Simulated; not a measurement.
# A self-consistent single point of KI (Fm-3m, 2 atoms in the cell) with the unnamed code

Method: PBE, PAW files (plane waves; the unnamed code).

Input as run:

Unnamed-code input:
```yaml
# KI
crystal:
  lattice:
    - [0.00000000, 3.55660500, 3.55660500]
    - [3.55660500, 0.00000000, 3.55660500]
    - [3.55660500, 3.55660500, 0.00000000]
  atoms:
    - { symbol: K, position: [0.00000000, 0.00000000, 0.00000000] }
    - { symbol: I, position: [0.50000000, 0.50000000, 0.50000000] }
kpoints:
  mp_grid: { grid: [7, 7, 7] }
hamiltonian:
  xc: pbe
  pseudopotentials: { paw: { folder: ./paw }, kind: paw }
scf:
  occupations: { method: fermi_dirac, width: 0.05 }
output:
  forces: true
  eigenvalues: true
  stress: true
```

Log, with long lists cut:

```
WARN basis.ecutwfc = 420 eV, the default
WARN dft: RAYON_NUM_THREADS=1 ignored (pool sized by the plan → 1); use --threads N
Pseudopotentials: kind: paw
Pseudopotential: K, paw, valence charge 9
Pseudopotential: I, paw, valence charge 17
Crystal: 2 atoms, lattice volume = 89.978 Å³
Basis set: ecut = 420 eV, 1807 PW (Γ), exchange–correlation on 72×72×72 points (8 copies of the dense FFT grid, shifted against one another)
Bands: 17, of which v1, the nominal top of the filled ones, is band 13 counted from 1 (12 counted from 0)
Symmetry: 48 space group operations
Space group: Fm-3m (ITA 225), of the structure as read, at distance tolerance 4.5e-5 Å
k-points: 20 of 343
Initial density: superposition of atomic densities (chi_scale 0.1, normalization cell, long waves kept (reshape's long-wave potential 0.00 eV rms))
Initial wavefunctions: pseudopotential atomic-orbital guess
Eigensolver: davidson
Functional: x = pbe(κ = 0.804, μ = 0.2195149727645171), c = pbe(β = 0.06672455060314922)
SCF iter   1: F=—  HF=-9055.057384 eV  |F-HF|=—  |Δ(HF+E_count)|=         —  Δρ=4.12e-2  dr2=2.94e0  ethr=3.10e-3  ⟨swp⟩=7.3  Hψ=2086  notcnv=0
all-band conjugate gradients solve this SCF's bands
preconditioner: auto → none
SCF iter   2: F=—  HF=-9053.795041 eV  |F-HF|=—  |Δ(HF+E_count)|=    1.26e0  Δρ=9.24e-3  dr2=1.11e-1  ethr=3.10e-3  ⟨swp⟩=4.6  Hψ=1015  notcnv=0
SCF iter   3: F=—  HF=-9053.790610 eV  |F-HF|=—  |Δ(HF+E_count)|=   4.43e-3  Δρ=4.61e-3  dr2=1.77e-2  ethr=4.28e-4  ⟨swp⟩=3.3  Hψ=605  notcnv=0
SCF iter   4: F=—  HF=-9053.801304 eV  |F-HF|=—  |Δ(HF+E_count)|=   1.07e-2  Δρ=8.41e-4  dr2=7.44e-4  ethr=6.82e-5  ⟨swp⟩=2.1  Hψ=511  notcnv=0
SCF iter   5: F=—  HF=-9053.801899 eV  |F-HF|=—  |Δ(HF+E_count)|=   5.95e-4  Δρ=1.60e-4  dr2=1.63e-5  ethr=2.86e-6  ⟨swp⟩=2.7  Hψ=573  notcnv=0
SCF iter   6: F=—  HF=-9053.801910 eV  |F-HF|=—  |Δ(HF+E_count)|=   1.14e-5  Δρ=4.13e-5  dr2=1.46e-6  ethr=6.25e-8  ⟨swp⟩=2.0  Hψ=515  notcnv=0
SCF iter   7: F=-9053.801909 eV  HF=-9053.801910 eV  |F-HF|=4.05e-8  |Δ(HF+E_count)|=   7.04e-7  Δρ=8.07e-6  dr2=5.81e-8  ethr=3.85e-10  ⟨swp⟩=5.7  Hψ=2160  notcnv=0
SCF 1 converged in 7 iterations: F = -9053.801909 eV  dr2 = 5.81e-8
SCF converged after 7 iterations
Free energy (F): -9053.801909 eV
Harris-Foulkes:  -9053.801910 eV  (|F-HF|=4.05e-8)
Internal energy: -9053.801909 eV  (E = F + TS)
E sigma→0 (E₀):  -9053.801909 eV
Fermi energy:    4.170684 eV
--- Per-component energies (eV) ---
  E_band       = -524.615379
  E_kinetic    = 414.054771
  E_local      = -3032.674704  (includes V_loc(G=0)·N_el)
  E_nonlocal   = 129.073430
  E_hartree    = 1300.924833
  E_xc         = -243.490493
  E_vxc        = -276.616495  (∫ρ·V_xc dr)
  E_paw        = -5567.113818  (= ΣΔE_a)
  E_vpaw       = -360.297841  (= ΣTr[D̂ρ^β])
  E_aug_tail   = -0.002501  (compensation charges beyond the density's cutoff)
  E_ewald      = -2054.573427
  E_smearing   = -0.000000  (= −TS)
  E_closure    = -0.000000  (closes the sum)
  Σ components = -9053.801909   (vs F -9053.801909, Δ=0.00e0)
--- Forces (eV/Å), atoms counted from 1 ---
  atom   1  K     -0.00000000     0.00000000    -0.00000000
  atom   2  I      0.00000000    -0.00000000     0.00000000
  max |Σ_I F_I| component: 2.68e-29 eV/Å
--- Stress (GPa, compression-positive) ---
        0.330827       0.000000      -0.000000
        0.000000       0.330827       0.000000
        0.000000       0.000000       0.330827
  P = ⅓ Tr σ = 0.3308 GPa (3.308 kbar)
  The stress holds the Pulay correction. Without it, at fixed plane waves, as pw.x and ABINIT print it: P = 0.3259 GPa
--- Band table (eV; the first three rows and the last of 20) ---
  k-point 0: bands = ["-40.5743", "-40.5743", "-40.5716", "-40.5716", "-40.5716", "-26.3836", "-9.8691", "-9.8691", "-9.8691", "-8.3255", "2.1475", "2.1475", "2.1475", "6.0676", "8.6618", "8.6618", "8.6618"]
  k-point 1: bands = ["-40.5743", "-40.5743", "-40.5716", "-40.5716", "-40.5716", "-26.3833", "-9.8962", "-9.8695", "-9.8695", "-8.2761", "1.8363", "2.0826", "2.0826", "6.5402", "8.5776", "8.8746", "8.8746"]
  k-point 2: bands = ["-40.5743", "-40.5743", "-40.5716", "-40.5716", "-40.5716", "-26.3825", "-9.9524", "-9.8704", "-9.8704", "-8.1687", "1.2844", "1.9452", "1.9452", "7.3156", "8.8540", "9.4131", "9.4131"]
  k-point 19: bands = ["-40.5743", "-40.5743", "-40.5716", "-40.5716", "-40.5716", "-26.3812", "-9.9257", "-9.8997", "-9.8865", "-8.1348", "1.3835", "1.4020", "1.6861", "8.2424", "8.8507", "9.0059", "10.2763"]
```

The run converged in 7 iterations.

The starting cell comes from a database of computed structures (which also holds hypothetical and non-ambient phases and stackings), without a prior relaxation at this level. Its lattice was rescaled by a random factor within 2.5 % of one. Spin-orbit coupling is off. The unnamed code's pressure includes its estimate of the finite-basis (Pulay) stress.
